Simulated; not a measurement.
Band offset of GaN/Al0.75Ga0.25N (10-10) on GaN by the potential line-up, from a (10-10) superlattice of 4 layers of GaN and 6 of Al0.75Ga0.25N (both in the wurtzite type), in-plane lattice that of GaN; the cell holds Ga22N40Al18 (the alloy is one fixed pattern in a 16-atom cell, repeated, and so ordered). Offsets are the edge of Al0.75Ga0.25N less that of GaN.

Methods: PBE (plane waves to 420 eV, PAW); HSE06 (plane waves to 420 eV, PAW). Geometries and values that name no level are of the first. Spin–orbit coupling is left out; PBE gaps are too small against experiment. Its k-point mesh 4×5×1, Fermi–Dirac width 0.01 eV. HSE06 ran on meshes of its own (6×4×4, 3×3×3); its edges and gaps are taken over the mesh and over extra points off it, mostly where PBE has its edges.

```json
[
 {"quantity (eV)": "valence edge over the bulk's mean potential (HSE06)", "GaN": "3.312", "Al0.75Ga0.25N": "2.583"},
 {"quantity (eV)": "conduction edge over the same (HSE06)", "GaN": "6.249", "Al0.75Ga0.25N": "6.881"}
]
```

In the superlattice the mean electrostatic potential energy in Al0.75Ga0.25N lies +0.211 eV against that in GaN (PBE).

Q: Work out the offsets and the type of alignment.

A: Valence: 2.583 − (3.312) + (+0.211) = -0.518 eV. Conduction: 6.881 − (6.249) + (+0.211) = +0.843 eV. The junction is type I (straddling).
